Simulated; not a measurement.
**BN (R3m, No. 160; start mp-13150; rhombohedral BN, flat layers stacked three to the hexagonal cell; no dispersion correction at any level): properties by level of theory**

```json
[
 {"level (code)": "PBE", "lattice parameter a (Å)": "(withheld)", "c axis length (Å)": "(withheld)"},
 {"level (code)": "PBEsol", "lattice parameter a (Å)": "2.504", "c axis length (Å)": "10.498"},
 {"level (code)": "r²SCAN", "lattice parameter a (Å)": "2.501", "c axis length (Å)": "(withheld)"},
 {"level (code)": "HSE06", "lattice parameter a (Å)": "(withheld)", "c axis length (Å)": "(withheld)"}
]
```

**Question.** Some entries are withheld; supply them.

**Answer.** 
- PBE, lattice parameter a (Å): 2.512
- PBE, c axis length (Å): 12.787
- r²SCAN, c axis length (Å): 10.290
- HSE06, lattice parameter a (Å): 2.495
- HSE06, c axis length (Å): 12.139

Caveats: the relaxation could not lower the start's symmetry, so the cell can be a saddle point above a distorted one (PBE, PBEsol, r²SCAN, HSE06). The program's density-functional and Hartree–Fock values are scalar-relativistic unless marked +SOC, with PAW data made under PBE.

The layers are held together largely by dispersion forces, which PBE and HSE06 lack, so their c axes come out far too long. The a axis is set by the covalent bonds within a layer and hardly depends on this.
